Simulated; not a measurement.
Base system: MgS in the rock salt structure (space group Fm-3m, No. 225; a = 5.203 Å).

The other end (x = 1) is MgSe in the rock salt structure (space group Fm-3m, No. 225): 20.48 Å³/atom, gap 2.48 eV.

Computed with DFT with r2SCAN, PAW potentials and a 500 eV plane-wave cutoff, scalar-relativistic without spin-orbit coupling.

One thing is altered: a fraction x = 0.5 of the S sites is given to Se, ordered in a cell of 8 atoms (starting symmetry Pmmn) and fully relaxed.

Starting cell:

```xyz
8
Lattice="0.0000 -2.6705 -2.6705 -5.3410 0.0000 0.0000 0.0000 5.3410 -5.3410" Properties=species:S:1:pos:R:3 pbc="T T T"
S      0.0000     0.0000     0.0000
S     -2.6705     2.6705    -5.3410
Se     0.0000     2.6705    -2.6705
Se    -2.6705     0.0000    -2.6705
Mg    -2.6705     5.3410    -5.3410
Mg    -5.3410     2.6705    -5.3410
Mg    -2.6705     2.6705    -2.6705
Mg     0.0000     0.0000    -2.6705
```

Q: What happens to the deviation of the volume from the linear, mixing energy and mean first-shell distances?

A: The deviation of the volume from the linear (Vegard-type) interpolation is -0.1 %; the mixing energy comes out as +11 meV/atom; the mean first-shell distances amounts to S–Mg 2.634 Å (end compound 2.602 Å), Se–Mg 2.707 Å (end compound 2.736 Å).

These are small ordered cells, not random alloys; other orderings at the same x differ. Whether these cells are dynamically stable was not tested.
